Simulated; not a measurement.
Base system: AlN in the zinc blende structure (space group F-43m, No. 216; a = 4.403 Å). Axes: x, y, z lie along the cube axes.

Computed with PBE/PAW, no spin-orbit coupling.

Strains are applied to the cell and any free atomic positions relax; under biaxial strain the out-of-plane vector relaxes too.

One change was made to it. Results:

The band gap decreases by 0.14 eV to 3.17 eV; the pressure (mean of the normal stresses, compression positive) goes from zero to 5.09 GPa; the smallest direct gap rises by 0.13 eV (3.98 eV → 4.11 eV).

Q: What was done to the base?
A) biaxial strain +2.00 %, plane normal [001], relaxed out of plane
B) biaxial strain −1.00 %, plane normal [001], relaxed out of plane
C) biaxial strain −2.50 %, plane normal [001], relaxed out of plane

A: C, biaxial strain −2.50 %, plane normal [001], relaxed out of plane. For comparison, the band gap in the other runs: biaxial strain +2.00 %, plane normal [001], relaxed out of plane gives 3.09 eV; biaxial strain −1.00 %, plane normal [001], relaxed out of plane gives 3.26 eV.

No phonon test of stability was made. This is not the structure that AlN has at room temperature and ambient pressure.
